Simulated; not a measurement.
**Amorphous Si24O49Li2**

The cell was made by melting and quenching with the CHGNet potential and then relaxed with DFT. O atoms were pushed apart under 1.9 Å during the dynamics, to hinder bonds among them. The hot cell started wider than the set density and was brought back towards it in steps. It is the lowest in DFT energy of 2 quenches. It is a model cell: composition and starting density were chosen by hand, and all elements were melted together. No dispersion term was used. Cycles of charging and discharging annealed it further.

Methods: PBE, scalar-relativistic without spin-orbit coupling; r2SCAN, scalar-relativistic without spin-orbit coupling; HSE06, scalar-relativistic without spin-orbit coupling. Geometry, pressure, stress and energy are those of the PBE run. Its sampling: a 2×2×2 Γ-centred mesh; Fermi-Dirac width 0.02 eV; no spin polarisation. Other functionals are single points at the zone centre (r2SCAN at 500 eV; exact exchange cut at the cell's faces), free to take moments where seeds were set. At PBE the levels at the filled edge of the gap are localised (band-tail or defect states), and the nearest spread-out levels lie 5.0 eV apart at the zone centre.

| Item | Result |
|---|---|
| Number of atoms in the cell | 75 |
| Density (volume relaxed, without dispersion) | 2.17 g/cm^3 |
| Volume per atom | 15.02 Å^3 |
| Pressure on a 2×2×2 Γ-centred mesh | 0.05 GPa |
| Largest force and stress component on that mesh (the relaxation ran on the zone centre alone) | 0.03 eV/Å and 0.2 GPa |
| Energy relative to alpha cristobalite + Li2O (Fm-3m) (lowest mix at this level among the phases computed, not always the ambient ones) | 0.111 eV/atom |
| Level gap on a 2×2×2 Γ-centred mesh (PBE) | 4.51 eV |
| Level gap at the zone centre (PBE) | 4.50 eV |
| Level gap at the zone centre (r2SCAN) | 5.15 eV |
| Level gap at the zone centre (HSE06) | 6.28 eV |

Bonds are counted up to Si-Si 2.60 Å, Si-O 1.94 Å, Si-Li 2.65 Å, O-O 1.58 Å, O-Li 2.33 Å, Li-Li 2.86 Å. Two cations that share two anions don't count as bonded, nor two that share one unless they lie closer than Si-Si 2.38 Å, Si-Li 2.58 Å, Li-Li 2.78 Å.

```yaml
Mean coordination of Si by anions: 4.04 (23 with 4, 1 with 5)
Mean coordination of O: 2.12 (43 with 2, 6 with 3)
Mean coordination of Li by anions: 3.50 (1 with 3, 1 with 4)
Mean Si-O bond: 1.645 Å (spread 0.033 Å, 97 counted)
Mean O-Li bond: 2.054 Å (spread 0.108 Å, 7 counted)
```

Its density started from a set value of 2.20 g/cm³. The simulated quench (nominally 480 K/ps over its main leg) is rapid and tends to freeze in more defects than a deposited or slowly cooled glass has. Values belong to this one cell and scatter from quench to quench. Volume and shape were free in the relaxation. Cycles of charging lowered its energy after that relaxation.
